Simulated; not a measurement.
Start from GeO$_{2}$ in the rutile structure (space group P4_2/mnm, No. 136; a = 4.4105 Å, c = 2.8702 Å). Axes: x, y, z lie along a, b, c of the conventional cell.

All numbers come from DFT with r2SCAN, PAW potentials and a 500 eV plane-wave cutoff, no spin-orbit coupling.

Strains are applied to the cell and any free atomic positions relax; under biaxial strain the out-of-plane vector relaxes too.

One change was made to it. Results:

| quantity | base | after |
|---|---|---|
| band gap | 2.51 eV | 2.66 eV |
| pressure (mean of the normal stresses, compression positive) | 0.00 GPa | 3.12 GPa |
| valence-band top at Γ (three highest levels, from the VBM) | 0.00, -0.82, -0.82 eV | 0.00, -0.75, -0.86 eV |

Q: Which change produced these results?
A. strain tensor (xx, yy, zz, yz, xz, xy) = (+0.87, −0.03, +0.87, −0.97, −0.07, +1.81) %
B. biaxial strain +4.66 %, plane normal [001], relaxed out of plane
C. strain tensor (xx, yy, zz, yz, xz, xy) = (−1.71, +0.39, +0.07, −1.52, −0.14, −0.37) %
D. biaxial strain −2.06 %, plane normal [001], relaxed out of plane
E. isotropic strain +1.27 %

A: C, strain tensor (xx, yy, zz, yz, xz, xy) = (−1.71, +0.39, +0.07, −1.52, −0.14, −0.37) %. For comparison, the band gap in the other runs: biaxial strain −2.06 %, plane normal [001], relaxed out of plane gives 2.76 eV; isotropic strain +1.27 % gives 2.01 eV; strain tensor (xx, yy, zz, yz, xz, xy) = (+0.87, −0.03, +0.87, −0.97, −0.07, +1.81) % gives 2.26 eV; biaxial strain +4.66 %, plane normal [001], relaxed out of plane gives 2.20 eV.

No phonon test of stability was made.
